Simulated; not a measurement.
The parent structure is TiAl (space group P4/mmm, No. 123; a = 2.824 Å, c = 4.075 Å; relaxed with 0.1 eV smearing). Axes: x, y, z lie along a, b, c of the conventional cell.

Method: PBE (plane waves to 420 eV, PAW, no SOC).

Base values:

The shortest interatomic distance comes out as 282.4 pm.

Now apply this change: uniaxial strain ε_xx = +2.00 %, all other strain components held at zero; the atoms relax in the strained cell.

**Question.** Predict the new energy relative to the base, stress and shortest interatomic distance.

**Answer.** The energy increases by 3.8 meV/atom; the stress (xx, yy, zz, yz, xz, xy; compression positive) is (-3.7, -1.1, -1.6, 0.0, 0.0, 0.0) GPa; the shortest interatomic distance is still 282.4 pm.

Whether these cells are dynamically stable was not tested. The final runs are not spin-polarised.

The program is an electronic-structure code.
